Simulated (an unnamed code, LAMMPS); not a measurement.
**Amorphous carbon, 1000 atoms, cooled at 50 K/ps under 0 GPa**

Cell 21.13 × 21.13 × 21.13 Å, C1000, 1000 atoms. Prepared with Erhart-Albe potential (SiC_Erhart-Albe.tersoff) in LAMMPS: heated to 4700 K at 1.8 g/cm3, cooled to 500 K at 50 K/ps under 0 GPa, released and minimised. 

Computed with PBE, support functions at accuracy medium on the grid of 420 eV (PAW; the unnamed code).

Basis: localised support functions (accuracy medium) on a full density matrix. k-points: zone centre alone; occupations: Fermi-Dirac, 0.050 eV; spin polarisation not allowed. Spin-orbit coupling is left out.

The relaxation was stopped after a set number of steps, with force components up to 1.764 eV/Å left.

```
Quantity                                                                                           Value
--------------------------------------------  ----------------------------------------------------------
energy over the perfect crystal(s), per atom                                               0.690 eV/atom
electronic character of the cell                                        no gap resolved at this smearing
coordination (neighbours within 1.687 Å)         0.2 % 1-fold, 5.3 % 2-fold, 86.4 % 3-fold, 8.1 % 4-fold
C-C bonds, mean ± spread                                                                 1.474 ± 0.070 Å
bond angles, mean ± spread                                                                117.6° ± 12.1°
pressure                                                                                       -6.71 GPa
cost of the final run                         around 110 core-minutes (rough), 19 SCF iterations, 17 GiB
```
